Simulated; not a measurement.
We consider L1₀ (CuAu-type) FePt, described by PBE-D3(BJ) (PAW).

Settings: plane-wave cutoff 520 eV, 20×20×16 k mesh (along the axes of the cell as run), Fermi–Dirac smearing 0.05 eV, spin-polarised with parallel moments, scalar-relativistic PAW data made under PBE.

Response to compression and expansion (c/a is relaxed too and hardly changes):

Shape and atoms are relaxed at each volume.

| V (Å³/atom) | P (GPa) | moment (μB per cell of 2 atoms) |
|---|---|---|
| 13.056 | 10.03 | 3.18 |
| 13.328 | 4.71 | 3.21 |
| 13.600 | 0.00 | 3.25 |
| 13.872 | -4.16 | 3.28 |
| 14.144 | -7.84 | 3.32 |
